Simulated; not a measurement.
Start from TiN in the rock salt structure (space group Fm-3m, No. 225).

```yaml
crystal:
  lattice:
    - [0.00000, 2.10198, 2.10198]
    - [2.10198, 0.00000, 2.10198]
    - [2.10198, 2.10198, 0.00000]
  atoms:
    - { symbol: N, position: [0.00000, 0.00000, 0.00000] }
    - { symbol: Ti, position: [0.50000, 0.50000, 0.50000] }
```

Levels (PAW): PBEsol (420 eV, no spin-orbit coupling); r2SCAN (500 eV, no spin-orbit coupling).

The geometry is relaxed with PBEsol.

| Property | Value |
|---|---|
| PBEsol pressure | 0.0 GPa |

### Question
What does r2SCAN give at this geometry for the pressure?

### Answer
The pressure goes from zero to 6.3 GPa.

Single points use the geometry relaxed with PBEsol. Their cutoffs differ, which shifts pressures a little. Whether these cells are dynamically stable was not tested. All final runs are without spin polarisation. An odd electron count without spin: TiN.
